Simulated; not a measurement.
The parent structure is GaSb in the zinc blende structure (space group F-43m, No. 216; a = 6.1115 Å). Axes: x, y, z lie along the cube axes.

The values are results of PBEsol, without spin-orbit coupling, not measurements.

Before the change:

| Quantity | Result |
|---|---|
| Volume per atom | 28.53 Å³ |
| Pressure | 0.0 GPa |

Perturbation: biaxial strain −0.42 %, plane normal [111], relaxed out of plane (Cartesian); in-plane vectors clamped, the third vector and the atoms free.

**Question.** How does this affect the valley order, volume per atom and pressure?

**Answer.** The valley order (the lowest conduction-band minima on the path, energy above the VBM, named in the base's zone) is Γ 0.03 eV; L along [1-11] 0.33 eV; L along [111] 0.41 eV; a point along [100], about 0.9 Å⁻¹ from Γ 0.78 eV; the volume per atom decreases by 0.18 Å³, from 28.53 Å³ to 28.35 Å³; the pressure (mean of the normal stresses, compression positive) goes from zero to 0.3 GPa.

With Sb present, leaving out spin-orbit coupling can change the band edges. No phonon test of stability was made. The final runs are not spin-polarised. The gap at Γ, 0.03 eV, is smaller than the width of the smearing (0.05 eV).
